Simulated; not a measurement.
Input and output of a self-consistent single point for Ir3Rh (I4mm, 4 atoms in the cell) (unnamed code).

Level of theory: PBEsol, default PAW files made with PBE (plane waves; the unnamed code).

```
CELL_PARAMETERS angstrom
     -1.92485     1.92485     3.85424
      1.92485    -1.92485     3.85424
      1.92485     1.92485    -3.85424
ATOMIC_POSITIONS crystal
  Ir 0.75000 0.25000 0.50000
  Ir 0.25000 0.75000 0.50000
  Ir 0.50649 0.50649 0.00000
  Rh 0.00000 0.00000 0.00000
```

Reference input (self-consistent single point, DFT, PBEsol, plane waves, default PAW files made with PBE): basis.ecutwfc = 30.9 Ry; kpoints.mp_grid.grid = 12 12 12; hamiltonian.xc = pbesol; hamiltonian.pseudopotentials = {kind: paw} (the program's default PAW files); scf.occupations.method = fermi_dirac; scf.occupations.width = 0.0073 Ry. This run's input differs from it in these lines:

Unnamed-code input:
```diff
@@ -14,3 +14,3 @@
 kpoints:
-  mp_grid: { grid: [12, 12, 12] }
+  mp_grid: { grid: [5, 5, 5] }
 hamiltonian:
@@ -19,3 +19,3 @@
 scf:
-  occupations: { method: fermi_dirac, width: 0.0073 Ry }
+  occupations: { method: tetrahedron }
 output:
```

Log, with long lists cut:

```
SCF iter   1: F=—  HF=-41735.911447 eV  |F-HF|=—  |Δ(HF+E_count)|=         —  Δρ=1.11e-2  dr2=7.11e-2  ethr=1.77e-3  ⟨swp⟩=6.1  Hψ=2459  notcnv=0
all-band conjugate gradients solve this SCF's bands
preconditioner: auto → Kerker (q_TF=auto, 2.809 Å⁻¹)
SCF iter   2: F=—  HF=-41735.910088 eV  |F-HF|=—  |Δ(HF+E_count)|=   1.36e-3  Δρ=6.62e-3  dr2=3.37e-2  ethr=1.05e-4  ⟨swp⟩=2.3  Hψ=1209  notcnv=0  defer=31
SCF iter   3: F=—  HF=-41735.906961 eV  |F-HF|=—  |Δ(HF+E_count)|=   3.13e-3  Δρ=2.93e-3  dr2=2.06e-3  ethr=4.95e-5  ⟨swp⟩=2.0  Hψ=800  notcnv=0  defer=31
   [... lines left out ...]
SCF iter   7: F=—  HF=-41735.907267 eV  |F-HF|=—  |Δ(HF+E_count)|=   1.04e-5  Δρ=1.94e-5  dr2=1.61e-7  ethr=2.64e-9  ⟨swp⟩=2.0  Hψ=1147  notcnv=0  defer=32
SCF iter   8: F=-41735.907265 eV  HF=-41735.907265 eV  |F-HF|=3.11e-9  |Δ(HF+E_count)|=   2.12e-6  Δρ=3.46e-6  dr2=5.74e-9  ethr=1.47e-10  ⟨swp⟩=6.0  Hψ=2612  notcnv=0
the band table was not solved further: it holds the bands as the self-consistency loop left them (on a frozen-density pass, as that pass's own solve left …
SCF 1 converged in 8 iterations: F = -41735.907265 eV  dr2 = 5.74e-9
Stability not checked (fill_not_monotonic)
Free energy (F): -41735.907265 eV
Internal energy: -41735.903002 eV  (E = F + TS)
E sigma→0 (E₀):  -41735.907265 eV
Entropy (-TS):   -0.004263 eV (-1.066 meV/atom)
Fermi energy:    24.252732 eV
--- Forces (eV/Å), atoms counted from 1 ---
  atom   1  Ir    -0.00000000     0.00000000     0.31385249
  atom   2  Ir     0.00000000     0.00000000     0.31385249
  atom   3  Ir    -0.00000000    -0.00000000    -0.70446187
  atom   4  Rh    -0.00000000     0.00000000     0.07675381
--- Stress (GPa, compression-positive) ---
       -9.584392      -0.000000      -0.000000
       -0.000000      -9.584392       0.000000
       -0.000000       0.000000      -8.658509
  P = ⅓ Tr σ = -9.2758 GPa (-92.758 kbar)
  The stress holds the Pulay correction. Without it, at fixed plane waves, as pw.x and ABINIT print it: P = -9.3477 GPa
```

The run converged in 8 iterations. Against the reference run the free energy rises by 6.1 meV/atom, the pressure goes from -8.77 to -9.28 GPa and the largest force goes from 0.677 to 0.704 eV/Å. These differences mix the coarser mesh with the change of occupations: the reference's free energy also holds the entropy term of its Fermi–Dirac smearing. With tetrahedron occupations in a metal, the forces and the stress need not agree with the energy, so a smearing scheme is preferable for them.

The starting cell comes from a database of computed structures (which also holds hypothetical and non-ambient phases and stackings), without a prior relaxation at this level. Its lattice was rescaled by up to half a per cent. One atom was moved a little off its site on purpose. Spin polarisation is off. With a pressure of about -9 GPa the cell is away from its equilibrium volume at this level. The unnamed code's pressure includes its estimate of the finite-basis (Pulay) stress.
